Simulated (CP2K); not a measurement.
**Short convergence ladders for the (110) slab of CsI (cut from a parent of space group no. 221; 4 atoms in the cell)**

```yaml
crystal:
  lattice:
    - [4.55629, 0.00000, 0.00000]
    - [0.00000, 6.44357, 0.00000]
    - [0.00000, 0.00000, 17.22170]
  atoms:
    - { symbol: Cs, position: [0.00000, 0.50000, 0.40646] }
    - { symbol: I, position: [0.50000, 0.00000, 0.40646] }
    - { symbol: Cs, position: [0.00000, 0.00000, 0.59354] }
    - { symbol: I, position: [0.50000, 0.50000, 0.59354] }
```

Base method: CP2K 2026.2 with PBEsol, GPW, DZVP-MOLOPT-SR-GTH basis, GTH-PBE potentials (GTH_POTENTIALS).

Base settings: CUTOFF = 500 Ry; REL_CUTOFF = 60 Ry; SMEAR/METHOD = FERMI_DIRAC; ELECTRONIC_TEMPERATURE = 116.05 K; KPOINTS/SCHEME = MACDONALD 3 2 1 0 0.25 0; XC_FUNCTIONAL = PBE:PBESOL; Cs/BASIS_SET = DZVP-MOLOPT-SR-GTH-q9; Cs/POTENTIAL = GTH-PBE-q9; I/BASIS_SET = DZVP-MOLOPT-SR-GTH-q7; I/POTENTIAL = GTH-PBE-q7.

**The vacuum**

The mesh stays at the base's, so the ladder's end is converged at best in this setting alone.

Only quantities that move along the ladder and can be compared are tabulated; forces are left out, as grid noise moves with the cell; the gap is left out on so coarse a mesh.

| vacuum between outermost atoms (Å) | free energy less the last step's (meV/atom) |
|---|---|
| 3.0 | -169.92 |
| 5.0 | -41.56 |
| 7.0 | -8.86 |
| 10.0 | -0.99 |
| 14.0 | -0.02 |
| 20.0 | 0.00 |
| 30.0 | 0.00 |

Smallest vacuum between outermost atoms (Å) that holds the free energy within 2 meV/atom of the last step, with all finer ones: 10.0; the step before is off by 8.9 meV/atom.

**The k-point mesh**

Only quantities that move along the ladder and can be compared are tabulated.

```csv
KPOINTS/SCHEME,free energy less the last step's (meV/atom),largest difference of a force vector from the last step's (eV/Å)
MACDONALD 2 1 1 0.25 0 0,26.00,0.109
MACDONALD 3 2 1 0 0.25 0,4.96,0.008
MACDONALD 4 3 1 0.125 0 0,2.68,0.001
MACDONALD 5 4 1 0 0.125 0,0.13,0.001
MONKHORST-PACK 7 5 1,0.11,0.000
MACDONALD 10 7 1 0.05 0 0,0.04,0.000
MACDONALD 14 10 1 0.03571428571 0.05 0,0.00,0.000
```

Coarsest KPOINTS/SCHEME that holds the forces within 0.02 eV/Å of the last step, with all finer ones: MACDONALD 3 2 1 0 0.25 0; the step before is off by 0.11 eV/Å.

Coarsest KPOINTS/SCHEME that holds the free energy within 2 meV/atom of the last step, with all finer ones: MACDONALD 5 4 1 0 0.125 0; the step before is off by 2.7 meV/atom.

On the base run: the starting cell has typed, rounded lattice constants, without a prior relaxation at this level. The slab is cut from that crystal, and its faces are unrelaxed. Its lattice was rescaled by up to half a per cent. Spin polarisation is off, though cut faces can carry moments; a gap of a slab can lie between surface states. Values carry the incompleteness of an atom-centred basis. The potentials were made for another functional than the one used.

Left out of this page: 1 run of the series outside the window shown, repeating another row's setting, or not comparable.
